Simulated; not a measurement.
Functionals compared on the (111) surface of fcc Cu in its 1x1 cell, outermost plane spacing 2.10 Å in the ideal cut, in the program (plane waves, PAW). The structure was relaxed with PBE; the other rows are single points on it, each with its references at the same level. Cutoff 420 eV (500 eV for r2SCAN).

Model: 6-atom slab, 10.5 Å thick at the start (thin: gaps and levels are the slab's own), 17x17x1 mesh, Fermi-Dirac 0.1 eV, dipole correction, all atoms relaxed; symmetry of the start imposed; no spin, no spin-orbit, no U. These notes are the PBE run's.

```json
[
 {"functional": "PBE", "surface energy (J/m²)": "1.34", "work function of the top face (eV)": "4.80", "rough cost of the single point": "–"},
 {"functional": "LDA", "surface energy (J/m²)": "___", "work function of the top face (eV)": "___", "rough cost of the single point": "very roughly 40 core-seconds"},
 {"functional": "PBEsol", "surface energy (J/m²)": "1.66", "work function of the top face (eV)": "4.92", "rough cost of the single point": "roughly 40 core-seconds"},
 {"functional": "RPBE", "surface energy (J/m²)": "1.13", "work function of the top face (eV)": "4.63", "rough cost of the single point": "very roughly 30 core-seconds"},
 {"functional": "r2SCAN", "surface energy (J/m²)": "1.59", "work function of the top face (eV)": "4.83", "rough cost of the single point": "roughly 90 core-seconds"}
]
```

Task: Some entries are withheld; supply them.

Result: 
- LDA, surface energy (J/m²): 1.82
- LDA, work function of the top face (eV): 5.16

The program is a first-principles code.
